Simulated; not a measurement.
```
CELL_PARAMETERS angstrom
      3.39603     0.00000     0.00000
     -1.69801     2.94104     0.00000
      0.00000     0.00000    38.82096
ATOMIC_POSITIONS crystal
  In 0.00000 0.00000 0.99975
  In 0.33333 0.66667 0.07127
  In 0.00000 0.00000 0.14286
  In 0.33333 0.66667 0.21444
  In 0.00000 0.00000 0.28596
  In 0.33333 0.66667 0.35714
  In 0.66667 0.33333 0.42858
  In 0.00000 0.00000 0.49975
  In 0.66667 0.33333 0.57127
  In 0.00000 0.00000 0.64286
  In 0.66667 0.33333 0.71444
  In 0.00000 0.00000 0.78596
  In 0.66667 0.33333 0.85714
  In 0.33333 0.66667 0.92858
```

These are PBE (plane waves to 420 eV, PAW) values and carry that method's errors. No spin–orbit coupling. Its k-point mesh 27×27×3, Fermi–Dirac width 0.1 eV.

Q: This stack holds a planar fault. Which, and at what energy?

A: 2 × I2 fault in 2H of In (in a parent form that need not be the stable one), layers hhhhhcchhhhhcc; about -10 mJ/m² each.
